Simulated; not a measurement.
PbTiO3: point defects

The parent structure is a 10-atom supercell of PbTiO3 (space group P4mm, No. 99; a = 3.860 Å, c = 4.260 Å) at its relaxed geometry.

One neutral defect a cell, atoms relaxed at fixed cell.

Method: PBEsol/PAW, no spin-orbit coupling.

Candidates:
(a) Ge on a Pb site
(b) Ti interstitial (started 2.00 Å from the nearest host atom)
(c) Pd on a Pb site

Before the change:

- Pressure: 0.0 GPa

### Question
Order them by pressure, lowest first.

### Answer
(a) Ge on a Pb site (-2.5 GPa), (c) Pd on a Pb site (5.1 GPa), (b) Ti interstitial (started 2.00 Å from the nearest host atom) (21.0 GPa)

The magnetic state is the one reached from the starting moments; the real material's order can differ, and small cells can't hold many antiferromagnetic ones. The cell is small, so the values are those of an ordered compound at a high defect concentration; dilute-limit values will differ. The mesh was chosen for an insulator and is coarse for the gapless case. Seeded moments were not kept for Ge on a Pb site, Ti interstitial (started 2.00 Å from the nearest host atom) and Pd on a Pb site. No Hubbard U is applied, and correlation can decide whether such a compound is a metal. Spin-polarised in the final run: Ge on a Pb site, Ti interstitial (started 2.00 Å from the nearest host atom) and Pd on a Pb site; the other runs are not.
